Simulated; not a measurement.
An input (PBE, no spin-orbit coupling):

Input:
```yaml
crystal:
  lattice:
    - [0, 2.6148261104, 2.5133708573]
    - [2.6148261104, 0, 2.5133708573]
    - [2.6148261104, 2.6148261104, 0]
  atoms:
    - { symbol: S, position: [0, 0, 0] }
    - { symbol: Mg, position: [0.5, 0.5, 0.5] }
basis: { ecutwfc: 420, ecutrho_ratio: 4, xc_grid: 2, fft_grid_basis: typed }
kpoints: { mp_grid: { grid: [11, 11, 11] } }
hamiltonian:
  xc: pbe
  dispersion: none
  pseudopotentials: { kind: paw }
scf: { occupations: { method: fermi_dirac, width: 0.05 }, convergence: { dr2_threshold: 0.0000000002 } }
relax: { f_tol: 0.005, max_steps: 50 }
output: { forces: true, stress: true }
checkpoint: { write: state.ck, write_every: 1000 }
```

Problem. Which symmetry and how many k-points will the program report, and about how many plane waves at Γ?

Solution. Space group I4/mmm (ITA 139) with 16 operations, k-points 126 of 1331, and 661 plane waves at Γ.

Problem. And the final pressure?

Solution. 3.45 GPa (compression positive).

The cells carry an imposed strain or load. Stability against distortions was not tested. The cell was made from MgS in the rock salt structure (space group Fm-3m, No. 225) by this change: uniaxial strain ε_zz = −3.88 %.
